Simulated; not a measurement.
For an idealised AlB2-type YSi₂ with every Si site filled (the real hexagonal silicide has Si vacancies), PBEsol (plane waves, PAW) gives:

```
Item                        Value
-------------------  ------------
lattice parameter a       4.065 Å
lattice parameter c       3.896 Å
bulk modulus             90.0 GPa
cohesive energy      5.45 eV/atom
```

Task: What does r²SCAN (plane waves, PAW) give for the same quantities?

Result: 
- lattice constant a: 4.068 Å (increases by 0.1 %)
- lattice parameter c: 3.999 Å (goes up by 2.6 %)
- bulk modulus: 89.4 GPa (falls by 0.7 %)
- cohesive energy: 5.03 eV/atom (falls by 0.42 eV/atom)

Changes are worked out from the printed values.

Unless a cell is named, each level is at its own relaxed cell (PBEsol 18.58, r²SCAN 19.10 Å³/atom).

The crystal itself was run without spin with r²SCAN; a magnetic state was not tried in these runs. The free Y atom behind PBEsol's cohesive energy was run with three unpaired electrons, whereas the real atom's ground state has one.

Caveats: the bulk modulus is −V dP/dV from two relaxed cells at ±2 % in volume (PBEsol, r²SCAN); the relaxation could not lower the start's symmetry, so the cell can be a saddle point above a distorted one (PBEsol, r²SCAN). The program's density-functional and Hartree–Fock values are scalar-relativistic unless marked +SOC, with PAW data made under PBE.
